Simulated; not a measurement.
Quick settings and what they miss: CuGaSe₂ (P1, 8 atoms in the cell)

Self-consistent single point.

```yaml
crystal:
  lattice:
    - [-2.80500, 2.80500, 5.51000]
    - [2.80500, -2.80500, 5.51000]
    - [2.80500, 2.80500, -5.51000]
  atoms:
    - { symbol: Ga, position: [0.49832, 0.51112, 0.00584] }
    - { symbol: Ga, position: [0.24606, 0.73729, 0.49428] }
    - { symbol: Cu, position: [0.99882, 0.00889, 0.00840] }
    - { symbol: Cu, position: [0.74949, 0.25592, 0.49757] }
    - { symbol: Se, position: [0.87549, 0.87145, 0.49851] }
    - { symbol: Se, position: [0.12391, 0.63247, 0.00019] }
    - { symbol: Se, position: [0.38833, 0.37631, 0.51224] }
    - { symbol: Se, position: [0.61957, 0.10655, 0.98297] }
```

Level of theory: PBE, PAW files (plane waves).

Base settings: basis.ecutwfc = 420 eV; kpoints.mp_grid.grid = 3 3 4; hamiltonian.xc = pbe; hamiltonian.pseudopotentials = {kind: paw} (the program's default PAW files); scf.occupations.method = fermi_dirac; scf.occupations.width = 0.05 eV.

Tight run (finer mesh or higher cutoff; not a proven limit): basis.ecutwfc: 420 eV → 590 eV; kpoints.mp_grid.grid: 3 3 4 → 5 5 6; scf.convergence.dr2_threshold: default (1e-07 eV) → 1e-09 eV. It gave gap on the k-point mesh 0.26 eV; pressure 3.30 GPa; largest force (vector length) 0.913 eV/Å.

Quick runs, as changes from the base:
- A: the base itself
- B: basis.ecutwfc: 420 eV → 335 eV; kpoints.mp_grid.grid: 3 3 4 → 2 2 2; kpoints.mp_grid.shift: default → 0.5 0.5 0.5
- C: kpoints.mp_grid.grid: 3 3 4 → 4 4 4
- D: basis.ecutwfc: 420 eV → 295 eV; kpoints.mp_grid.grid: 3 3 4 → 4 4 4; scf.occupations.method: fermi_dirac → methfessel_paxton; scf.occupations.width: 0.05 eV → 0.272 eV

Energies are extrapolated to zero smearing width, which holds to low order in the width alone.

Dashes: gap of D, left out as unsure on this mesh or at this smearing.

Gaps are read on each run's own mesh, which may miss the band edges.

The count of work is k-points × plane waves × bands × iterations; it is no time. 

Pressures in the table are the program's without its Pulay estimate, at a fixed set of plane waves; the tight run's value above holds the estimate.

The starting cell has typed, rounded lattice constants, without a prior relaxation at this level. Its atoms were displaced at random from the sites of space group no. 122. Spin polarisation is off. In the base run, with a pressure of about 3 GPa the cell is away from its equilibrium volume at this level.

```
run  energy less tight (meV/atom)  pressure less tight (GPa)  largest miss in a force vector (eV/Å)  gap on the mesh less tight (eV)  count of work / tight
---  ----------------------------  -------------------------  -------------------------------------  -------------------------------  ---------------------
A                             4.4                      -0.06                                  0.009                           -0.004                   0.12
B                             9.8                      -0.69                                  0.038                            1.819                  0.015
C                             2.6                      -0.06                                  0.004                           -0.004                   0.23
D                            95.1                      -7.02                                  0.033                                –                   0.12
```

Among the runs at the tight run's level, the energy misses run from 2.6 to 95.1 meV/atom.

Left out of this page: 2 runs of the series outside the window shown, repeating another row's setting, or not comparable; 1 run of the series with a known weakness of the program.

Keys are those of the program.
